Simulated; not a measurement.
The parent structure is Gd in the hcp (Mg type) structure (space group P6_3/mmc, No. 194; a = 3.6482 Å, c = 5.8343 Å; ferromagnetic).

(Cell as relaxed with PBE.)

Levels (PAW, earlier PAW set): PBE (420 eV, no spin-orbit coupling); PBEsol (420 eV, scalar-relativistic without spin-orbit coupling).

Each level relaxes its own structure.

| quantity | PBE | PBEsol |
|---|---|---|
| volume per atom | 33.62 Å³ | [?] |
| lattice parameter a | 3.648 Å | [?] |
| lattice parameter c | 5.834 Å | [?] |
| band gap | zero | [?] |
| magnetic state | ferromagnetic | [?] |
| largest site moment | 7.37 μB | [?] |

What does PBEsol give?


- volume per atom, PBEsol: 31.34 Å³
- lattice parameter a, PBEsol: 3.565 Å
- lattice parameter c, PBEsol: 5.694 Å
- band gap, PBEsol: zero
- magnetic state, PBEsol: ferromagnetic
- largest site moment, PBEsol: 7.33 μB

PBE's volume per atom lies 2.28 Å³ above PBEsol's (7.3 %); PBE's lattice parameter a lies 0.083 Å above PBEsol's (2.3 %); PBE's lattice parameter c lies 0.140 Å above PBEsol's (2.5 %); PBE's largest site moment lies 0.034 μB above PBEsol's; the two agree on the band gap and magnetic state. Neither level is exact; PBEsol is the comparison here, not a measurement.

The magnetic state is the one reached from the starting moments; the real material's order can differ, and small cells can't hold many antiferromagnetic ones. The state of the 4f shell was not checked for lower solutions. Stability against distortions was not tested.
